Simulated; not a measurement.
Base system: CsSnI3 in the cubic perovskite structure (space group Pm-3m, No. 221; a = 6.031 Å). Axes: x, y, z lie along the cube axes.

Calculations: LDA, without spin-orbit coupling.

Before the change:

```
Quantity                        Result
-----------------------------  -------
Shortest interatomic distance  3.015 Å
```

It is then changed as follows: uniaxial strain ε_zz = −3.00 %, all other strain components held at zero, atoms relaxed at fixed cell.

### Question
What does the calculation give for the energy relative to the base after the change?

### Answer
The energy rises by 7.3 meV/atom. Symmetry holds the atoms in place, so the Sn–I distance along z simply shrinks with the cell edge (3.015 Å → 2.925 Å).

Stability against distortions was not tested. The final runs are not spin-polarised. Many cubic perovskites are stable only at high temperature; tilts and polar distortions were not tested.
